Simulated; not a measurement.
Start from GeSe in the GeS type structure (space group Pnma, No. 62; layered, stacked along the Cartesian x axis).

```cif
data_Ge4Se4
_chemical_formula_sum 'Ge4 Se4'
_space_group_name_H-M_alt 'Pnma'
_space_group_IT_number 62
_space_group_name_Hall '-P 2ac 2n'
_cell_length_a 10.51975
_cell_length_b 3.82370
_cell_length_c 4.14287
_cell_angle_alpha 90.000
_cell_angle_beta 90.000
_cell_angle_gamma 90.000
loop_
_atom_site_label
_atom_site_type_symbol
_atom_site_symmetry_multiplicity
_atom_site_Wyckoff_symbol
_atom_site_fract_x
_atom_site_fract_y
_atom_site_fract_z
_atom_site_occupancy
Ge1 Ge 4 c 0.38374 0.25000 0.40255 1
Se1 Se 4 c 0.14304 0.25000 0.49218 1
```

Calculations: PBEsol-D3(BJ), PAW, 420 eV (no spin-orbit coupling).

Base values:

| Property | Result |
|---|---|
| Band gap | 0.11 eV |
| Smallest direct gap | 0.61 eV |
| Gap character | indirect, Γ–Z (67 % along) → Γ–Z (17 % along) |

It is then changed as follows: every lattice vector is stretched by 2.34 %, atoms relaxed at fixed cell.

Question: Predict the new band gap, energy relative to the base, smallest direct gap, largest internal atomic displacement and gap character.

Answer: The band gap grows by 0.38 eV (0.11 eV → 0.49 eV); the energy grows by 3.3 meV/atom; the smallest direct gap goes up by 0.04 eV (0.61 eV → 0.65 eV); the largest internal atomic displacement comes out as 0.078 Å; the gap character becomes indirect, k = (0, 0, 3/8) (in reciprocal lattice vectors, still on the Γ–Z line) → Γ–Z (17 % along) (base: indirect, Γ–Z (67 % along) → Γ–Z (17 % along)).

The base cell is relaxed; the changed cell carries an imposed strain. Stability against distortions was not tested. The program warned that a D3 coordination switch lies within reach, so dispersion energies are less smooth here. A zero or small gap of GeSe can be the functional's error rather than a property of the material.
